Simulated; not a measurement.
The reference is TiC in the rock salt structure (space group Fm-3m, No. 225; a = 4.333 Å; relaxed with 0.1 eV smearing). Axes: x, y, z lie along the cube axes.

Method: PBE, PAW, 420 eV (no SOC).

Strains are applied to the cell and any free atomic positions relax; under biaxial strain the out-of-plane vector relaxes too.

One change was made to it. Results:

The energy increases by 15 meV/atom; the shortest interatomic distance shrinks by 0.0211 Å (2.167 Å → 2.145 Å); the pressure (mean of the normal stresses, compression positive) goes from zero to 8.0 GPa.

Which of these changes matches the shifts?
(A) biaxial strain −1.67 %, plane normal [111], relaxed out of plane
(B) biaxial strain +1.25 %, plane normal [111], relaxed out of plane
(C) biaxial strain −2.08 %, plane normal [111], relaxed out of plane
(D) biaxial strain +2.50 %, plane normal [111], relaxed out of plane
(E) biaxial strain +0.42 %, plane normal [111], relaxed out of plane

C, biaxial strain −2.08 %, plane normal [111], relaxed out of plane. For comparison, the energy relative to the base in the other runs: biaxial strain +2.50 %, plane normal [111], relaxed out of plane gives +20 meV/atom; biaxial strain +1.25 %, plane normal [111], relaxed out of plane gives +5.2 meV/atom; biaxial strain −1.67 %, plane normal [111], relaxed out of plane gives +9.8 meV/atom; biaxial strain +0.42 %, plane normal [111], relaxed out of plane gives +0.6 meV/atom.

Stability against distortions was not tested. The final runs are not spin-polarised.
